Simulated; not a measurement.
Start from InHO₂ (space group Pmn2_1, No. 31; a = 3.292 Å, b = 4.563 Å, c = 5.294 Å). Axes: x, y, z lie along a, b, c of the conventional cell.

It is then changed as follows: a pure shear with ε_yz = ε_zy = 0.0104, atoms relaxed at fixed cell.

Levels (PAW): PBEsol (420 eV, scalar-relativistic without spin-orbit coupling); r2SCAN (500 eV, no spin-orbit coupling); HSE06 (420 eV, without spin-orbit coupling).

One geometry, relaxed with PBEsol, under each level:

```json
[
 {"level": "PBEsol", "band gap": "1.96 eV", "lowest conduction level above the VBM at special points": "Γ 1.96 eV; Y₂ 4.58 eV; B 4.80 eV; A 5.67 eV", "pressure": "0.04 GPa"},
 {"level": "r2SCAN", "band gap": "2.63 eV", "lowest conduction level above the VBM at special points": "Γ 2.63 eV; Y₂ 5.31 eV; B 5.48 eV; A 6.41 eV", "pressure": "-0.61 GPa"},
 {"level": "HSE06", "band gap": "(withheld)", "lowest conduction level above the VBM at special points": "(withheld)", "pressure": "–"}
]
```

**Question.** Give the withheld HSE06 results.

**Answer.** 
- HSE06, band gap: 3.61 eV
- HSE06, lowest conduction level above the VBM at special points: Γ 3.61 eV; Y₂ 6.37 eV; B 6.56 eV

Single points use the geometry relaxed with PBEsol. Their cutoffs differ, which shifts pressures a little. The cells carry an imposed strain or load. No phonon test of stability was made. k-point labels follow each cell's own Brillouin zone.
